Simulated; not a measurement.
## Response to strain in HgSe

The parent structure is HgSe in the zinc blende structure (space group F-43m, No. 216; a = 6.0630 Å). Axes: x, y, z lie along the cube axes.

Strains are applied to the cell and any free atomic positions relax; under biaxial strain the out-of-plane vector relaxes too.

All numbers come from LDA (plane waves to 420 eV, PAW, scalar-relativistic without spin-orbit coupling).

Candidates:
(a) biaxial strain +2.50 %, plane normal [001], relaxed out of plane
(b) biaxial strain −0.50 %, plane normal [001], relaxed out of plane
(c) biaxial strain −2.00 %, plane normal [001], relaxed out of plane

Notes on the quantities. energy relative to the base: free energy F.

Task: Order them by energy relative to the base, lowest first.

Result: (b) biaxial strain −0.50 %, plane normal [001], relaxed out of plane (+0.2 meV/atom), (c) biaxial strain −2.00 %, plane normal [001], relaxed out of plane (+2.8 meV/atom), (a) biaxial strain +2.50 %, plane normal [001], relaxed out of plane (+4.1 meV/atom)

A case with no gap was solved on a k-mesh chosen for an insulator, which is coarse for it. Stability against distortions was not tested. The final runs are not spin-polarised.

The program is a code for electronic structure.
